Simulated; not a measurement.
Surface dipole of S on the unreconstructed (110) surface of bcc Ta against coverage, at the site 'bridge Ta-Ta (span 3.3 Å)', the lowest in the largest cell among the sites where it stayed whole and in place in three cells or more (slabs this thin don't tell apart sites within some 0.05 eV). Each cell holds one S; the change of the work function counts from the clean slab in the same cell, the adsorption energy from ⅛ S8(g) (no zero-point or thermal terms).

The numbers are results of PBE (plane waves to 420 eV, PAW), not measurements.

Slabs of 4 planes (6.8 Å), the lower half held, dipole-corrected, Fermi-Dirac smearing 0.1 eV, no spin-orbit coupling.

| area an adsorbate A (Å²) | k-mesh | Δφ (eV) | E_ads (eV) | height (Å) | moment of the cell (μB) |
|---|---|---|---|---|---|
| 31.2 | 5x5 | 0.16 | -3.42 | 1.67 | no spin |
| 15.6 | 5x10 | 0.11 | -2.83 | 1.67 | no spin |
| 7.8 | 10x10 | -0.02 | -1.91 | 1.78 | no spin |

Work out the dipole that each adsorbate adds along the outward normal, from the Helmholtz relation, and say how it changes with coverage.

A sheet of dipoles p at n = 1/A per area shifts the vacuum level, Δφ = −e n p/ε₀, so p = −ε₀ A Δφ/e with ε₀ = 0.005526 e/(V·Å) and 1 e·Å = 4.803 D. A = 31.2 Å²: p = -0.028 e·Å = -0.13 D. A = 15.6 Å²: p = -0.009 e·Å = -0.05 D. A = 7.8 Å²: p = 0.001 e·Å = 0.00 D. The dipole points into the surface at the lowest coverage (positive end inward, raising the work function) and shrinks with coverage until it all but vanishes at A = 7.8 Å², where Δφ is too small for slabs this thin to settle its sign.

Topping's model of dipoles that weaken each other is not fitted: it wants three cells n × n with a clear dipole that keeps its sign and shrinks with coverage.

Binding. From the thinnest to the densest layer E_ads moves by 1.51 eV: binding is weaker in the densest layer. The k-meshes are equally dense in all three cells, but the slabs are thin, which leaves some hundredths of an eV open.
